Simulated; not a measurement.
Report: zincblende GaAs (F-43m), hydrostatic pressure

Cell and atoms are relaxed with PBEsol to each stress (compression positive); bands and masses by PBE with spin-orbit coupling, rigid bands (plane waves, PAW).

```
GaAs
1.0
    0.00000     2.82931     2.82931
    2.82931     0.00000     2.82931
    2.82931     2.82931     0.00000
Ga As
1 1
Direct
  0.00000   0.00000   0.00000
  0.25000   0.25000   0.25000
```

```tsv
stress (GPa)	ln(V/V₀) (%)	gap (eV)	mean mₑ*
-3.60	6.09	closed	-
-1.20	1.81	0.255	-
0	0	0.389	0.035
1.20	-1.67	0.514	0.042
2.40	-3.21	0.630	0.048
4.80	-6.01	0.847	0.060
7.20	-8.51	1.041	0.125
```

 Masses are conductivity masses at 300 K in electron masses, harmonic means over x, y and z. Closed means a gap under a few hundredths of an eV.

Question: Estimate the bulk modulus from the two loads next to zero.

Answer: B ≈ −Δp/Δln V = 2.40 GPa/3.48 % = 69 GPa (PBEsol), a mean over this interval.

Question: How fast does the gap move on either side of zero load?

Answer: Under tension, (0.255 − 0.389) eV over -1.20 GPa = 112 meV/GPa, or about -7.4 eV per unit ln V; under compression, (0.514 − 0.389) eV over 1.20 GPa = 104 meV/GPa, or about -7.5 eV per unit ln V. The slope per GPa is a little smaller under compression and keeps falling at higher pressures in the table, while the slope per unit ln V doesn't fall: the crystal stiffens as it is compressed. Between 4.80 and 7.20 GPa the mean electron mass goes from 0.060 to 0.125, the mark of other valleys taking the electrons. At this level the gap closes somewhere between -1.20 and -3.60 GPa.

Masses are those of dilute carriers in rigid bands with one relaxation time, without polarons. Third decimals of gaps are kept for the arithmetic. Every relaxation keeps the zincblende phase (space group F-43m under this load), so a transition, a distortion that breaks the symmetry or fracture can't show. The smearing differs between some rows.
